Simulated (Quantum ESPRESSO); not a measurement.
Input and output of a relaxation of the atoms for AlO2 (Cmcm, 6 atoms in the cell) (Quantum ESPRESSO).

Method: PBEsol, GBRV 1.5 ultrasoft (PBESOL) pseudopotentials (plane waves; Quantum ESPRESSO).

Input as run:

```fortran
&control
    calculation = 'relax'
    prefix = 'scf'
    outdir = './out'
    pseudo_dir = './'
/
&system
    ibrav = 0
    nat = 6
    ntyp = 2
    ecutwfc = 40
    ecutrho = 200
    occupations = 'smearing'
    smearing = 'fermi-dirac'
    degauss = 0.0073499
/
&electrons
    conv_thr = 1.0d-8
    mixing_beta = 0.4
/
&ions
/
ATOMIC_SPECIES
Al    26.9815  al_pbesol_v1.uspp.F.UPF
O     15.9990  o_pbesol_v1.2.uspp.F.UPF
CELL_PARAMETERS angstrom
   1.4881600000    -5.4028350000     0.0000000000
   1.4881600000     5.4028350000     0.0000000000
   0.0000000000     0.0000000000     3.6466100000
ATOMIC_POSITIONS alat
Al    0.2655513574    0.3241871615    0.1626777758
Al    0.2655513574   -0.3241871615    0.4880333274
O     0.2655513574   -0.3968607719    0.1626777758
O     0.2655513574    0.3968607719    0.4880333274
O     0.2655513574   -0.8463419426    0.1626777758
O     0.2655513574    0.8463419426    0.4880333274
K_POINTS automatic
9 9 7  1 1 1
```

Output, abridged:

```
     Self-consistent Calculation

     iteration #  1     ecut=    40.00 Ry     beta= 0.40

     total energy              =    -142.38701799 Ry
     estimated scf accuracy    <       0.84748851 Ry

     iteration #  2     ecut=    40.00 Ry     beta= 0.40

     total energy              =    -142.46393286 Ry
     estimated scf accuracy    <       0.36380891 Ry

     iteration #  3     ecut=    40.00 Ry     beta= 0.40

     total energy              =    -142.57163935 Ry
     estimated scf accuracy    <       0.13872156 Ry

   [... 8 blocks of this kind left out ...]

     iteration # 12     ecut=    40.00 Ry     beta= 0.40

     total energy              =    -142.57493944 Ry
     estimated scf accuracy    <       0.00000002 Ry

     iteration # 13     ecut=    40.00 Ry     beta= 0.40
     End of self-consistent calculation

     Number of k-points >= 100: set verbosity='high' to print the bands.

     the Fermi energy is     5.4777 ev

!    total energy              =    -142.57493944 Ry
     estimated scf accuracy    <          6.5E-10 Ry
     smearing contrib. (-TS)   =      -0.01040065 Ry
     internal energy E=F+TS    =    -142.56453879 Ry

     convergence has been achieved in  13 iterations

     Forces acting on atoms (cartesian axes, Ry/au):

     atom    1 type  1   force =    -0.00000000   -0.00751643    0.00000000
     atom    2 type  1   force =    -0.00000000    0.00751643    0.00000000
     atom    3 type  2   force =     0.00000000   -0.00062768    0.00000000
     atom    4 type  2   force =     0.00000000    0.00062768    0.00000000
   [... lines left out ...]
     Total force =     0.034007     Total SCF correction =     0.000049
     the Fermi energy is     6.3700 ev
!    total energy              =    -142.59808330 Ry
     Total force =     0.000708     Total SCF correction =     0.000008
     bfgs converged in  14 scf cycles and  13 bfgs steps
     Final energy             =    -142.5980832976 Ry
   [... lines left out ...]
Al               0.2655513574       -0.3163623701        0.4880333274
O                0.2655513574       -0.4027967079        0.1626777758
O                0.2655513574        0.4027967079        0.4880333274
O                0.2655513574       -0.8947257255        0.1626777758
O                0.2655513574        0.8947257255        0.4880333274
End final coordinates

   JOB DONE.
```

The run converged.  The full log also holds: “WARNING: bfgs curvature condition failed, Theta= 0.796”. The full log also holds: “WARNING: bfgs curvature condition failed, Theta= 0.055”.

Summary of the result:
- Free energy E − TS: -1940.1458 eV
- Fermi level (on the code's own zero): 6.37 eV
- Largest force (vector length): 0.010 eV/Å
- Relaxation steps: 13

The starting cell comes from a database of computed structures (which also holds hypothetical and non-ambient phases and stackings), without a prior relaxation at this level. The relaxation keeps the cell and the symmetry of its start, so its end need not be a minimum. The run is without spin polarization: AlO2 has an odd number of electrons per formula unit, and a magnetic state, which could lie lower, was not tried. The run gives no clean gap (levels at the Fermi energy touch, overlap or are partly filled at this smearing), which alone does not show that the compound is a metal.

Cost on one core of a shared machine: roughly 10 min.
